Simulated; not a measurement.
Ta on the Si site in alpha quartz (start: the Si site; 72-site cell, 2×2×2 Γ-centred sampling), Si-rich (Δμ(Si) = 0.00 eV, Δμ(Ta) = -1.43 eV, bounded by TaSi2 (P6_422); only phases computed here count, gases as isolated molecules at 0 K). All values below come from PBE, PAW (plane waves to 420 eV). In charge state +1 (not spin-polarised) the formation energy is -0.23 eV with the Fermi level at the valence-band maximum; take the Fermi level 3.60 eV above it, where this charge is the stable one. The crystal has 2.49 × 10^22 Si sites per cm³.

Task: Estimate the equilibrium concentration at 1300 K in the dilute limit, leaving out vibrational entropy and degeneracy.

Result: E_f = -0.23 + (+1)(3.6) = 3.37 eV; kT = 0.1120 eV; c = N exp(−E_f / kT) = 2.49 × 10^22 × exp(−30.1) ≈ 2 × 10^9 cm^-3. An error of 0.2 eV in E_f moves this by a factor of 6.
